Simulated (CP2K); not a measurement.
# Short convergence ladders for Na (Im-3m, 1 atom in the cell)

```
Na
1.0
    3.70771     0.00000     0.00000
   -1.23591     3.49567     0.00000
   -1.23591    -1.74783     3.02734
Na
1
Direct
  0.00000   0.00000   0.00000
```

Base method: PBE, GPW, DZVP-MOLOPT-SR-GTH basis, GTH-PBE potentials (GTH_POTENTIALS) (CP2K).

Base settings: CUTOFF = 950 Ry; REL_CUTOFF = 60 Ry; SMEAR/METHOD = FERMI_DIRAC; ELECTRONIC_TEMPERATURE = 1160.45 K; KPOINTS/SCHEME = MONKHORST-PACK 5 5 5; XC_FUNCTIONAL = PBE; Na/BASIS_SET = DZVP-MOLOPT-SR-GTH-q9; Na/POTENTIAL = GTH-PBE-q9; METHOD = GPW; EPS_DEFAULT = 1e-10.

**The width of Fermi-Dirac smearing**

In this ladder: KPOINTS/SCHEME = MONKHORST-PACK 8 8 8; GAMMA_CENTERED = T.

Narrow widths need finer meshes than wide ones, so the last steps can hold mesh noise.

Only quantities that move along the ladder and can be compared are tabulated; pressure is left out, as mesh noise rules it at narrow widths, and so are forces, which vanish by symmetry.

```tsv
ELECTRONIC_TEMPERATURE	free energy less the last step's (meV/atom)	energy extrapolated to zero width less the last step's (meV/atom)
11604.5 K	-731.40	-68.60
5802.26 K	-194.89	-13.46
3481.36 K	-69.24	-6.49
2320.9 K	-27.63	-3.38
1160.45 K	0.00	0.00
```

Widest ELECTRONIC_TEMPERATURE that holds the free energy within 5 meV/atom: not settled: the last two steps still differ by 28 meV/atom, over half the tolerance, so the ladder does not show it.

Widest ELECTRONIC_TEMPERATURE that holds the energy extrapolated to zero width within 2 meV/atom: not settled: the last two steps still differ by 3.4 meV/atom, over half the tolerance, so the ladder does not show it.

The extrapolation to zero width removes most of the smearing's effect on the energy.

**The width of Methfessel-Paxton smearing**

In this ladder: SMEAR/METHOD = METHFESSEL_PAXTON; ELECTRONIC_TEMPERATURE = default; KPOINTS/SCHEME = MONKHORST-PACK 8 8 8; GAMMA_CENTERED = T.

Narrow widths need finer meshes than wide ones, so the last steps can hold mesh noise.

Only quantities that move along the ladder and can be compared are tabulated; pressure is left out, as mesh noise rules it at narrow widths, and so are forces, which vanish by symmetry.

```tsv
SIGMA	free energy less the last step's (meV/atom)
1 eV	-11.30
0.5 eV	-5.49
0.3 eV	-2.37
0.2 eV	-0.95
0.1 eV	-0.44
0.05 eV	0.00
```

Widest SIGMA that holds the free energy within 5 meV/atom of the last step, with all finer ones: 0.3 eV; the step before is off by 5.5 meV/atom.

On the base run: the starting cell has typed, rounded lattice constants, without a prior relaxation at this level. Its lattice was rescaled by up to half a per cent. Values carry the incompleteness of an atom-centred basis. Without a gap this mesh is coarse (it stands for a supercell whose shortest vector is 19 Å).

Left out of this page: 3 runs of the series outside the window shown, repeating another row's setting, or not comparable.
